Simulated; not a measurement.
Starting structure for F on monolayer 1H WS2, one in a 3x3 cell, started at the site 'over W at depth 1.6 Å'.

```
CELL_PARAMETERS angstrom
      9.56220     0.00000     0.00000
     -4.78110     8.28111     0.00000
      0.00000     0.00000    22.50000
ATOMIC_POSITIONS crystal
  W  0.11111 0.22222 0.50000
  W  0.11111 0.55556 0.50000
  W  0.11111 0.88889 0.50000
  W  0.44444 0.22222 0.50000
  W  0.44444 0.55556 0.50000
  W  0.44444 0.88889 0.50000
  W  0.77778 0.22222 0.50000
  W  0.77778 0.55556 0.50000
  W  0.77778 0.88889 0.50000
  S  0.22222 0.11111 0.56983
  S  0.22222 0.44444 0.56983
  S  0.22222 0.77778 0.56983
  S  0.55556 0.11111 0.56983
  S  0.55556 0.44444 0.56983
  S  0.55556 0.77778 0.56983
  S  0.88889 0.11111 0.56983
  S  0.88889 0.44444 0.56983
  S  0.88889 0.77778 0.56983
  S  0.22222 0.11111 0.43017
  S  0.22222 0.44444 0.43017
  S  0.22222 0.77778 0.43017
  S  0.55556 0.11111 0.43017
  S  0.55556 0.44444 0.43017
  S  0.55556 0.77778 0.43017
  S  0.88889 0.11111 0.43017
  S  0.88889 0.44444 0.43017
  S  0.88889 0.77778 0.43017
  F  0.11111 0.22222 0.60450
```

All values below come from PBE (plane waves to 420 eV, PAW).

Slab: 28 atoms; k 2x2x1, smearing 0.01 eV, dipole-corrected; 1 atoms held, the rest relaxed; no symmetry held; spin-polarised, no spin-orbit, no U, no dispersion correction. Held atoms (counted from 1): 5.

Q: Which atoms move most when this structure relaxes, how far, and what energy is gained?

A: the energy falls by 3.31 eV. The run ends with a moment of 1.0 μB a cell. At the end it is bonded to S. In PBE it is, or lies within 0.03 eV of, the lowest of the starts that converged. Moves over a fifth of the largest (Å, atoms counted from 1):

| atom | Δx | Δy | Δz |
|---|---|---|---|
| F28 | -0.50 | 1.56 | 1.00 |

Path of the relaxation:

```tsv
step	E − E_final (eV)	largest force component (eV/Å)
1	3.311	5.283
4	1.065	1.047
6	0.610	0.437
9	0.475	0.425
11	0.270	0.496
14	0.022	0.131
16	0.002	0.101
19	0.000	0.003
```
